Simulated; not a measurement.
**Ti3Al under a change: uniaxial strain ε_yy = −1.15 %**

Consider Ti₃Al (space group P6_3/mmc, No. 194; a = 5.755 Å, c = 4.655 Å). Axes: x lies along a and z along c of the hexagonal cell.

Perturbation: the cell is compressed by 1.15 % along y with no lateral relaxation, atoms relaxed at fixed cell.

All numbers come from PBE (plane waves to 420 eV, PAW, no spin-orbit coupling), earlier PAW set. Γ-centred 10×10×10 mesh, Fermi–Dirac width 0.05 eV.

The volume per atom drops by 0.19 Å³ to 16.50 Å³ and the space group goes from P6_3/mmc (No. 194) to Cmcm (No. 63). The energy grows by 1.3 meV/atom and the pressure (mean of the normal stresses, compression positive) goes from zero to 1.3 GPa. The band gap stays zero and the stress (xx, yy, zz, yz, xz, xy; compression positive) comes out as (1.0, 2.2, 0.7, 0.0, 0.0, 0.0) GPa (rough).

Cost of the whole job for the changed cell (relaxation, final SCF and bands): very roughly 6 core-minutes.

Without a gap, meshes like the base's 10×10×10 leave anisotropic stresses uncertain by several tenths of a GPa, and small strain energies with them. Whether these cells are dynamically stable was not tested. All final runs are without spin polarisation.

The program is a first-principles code.
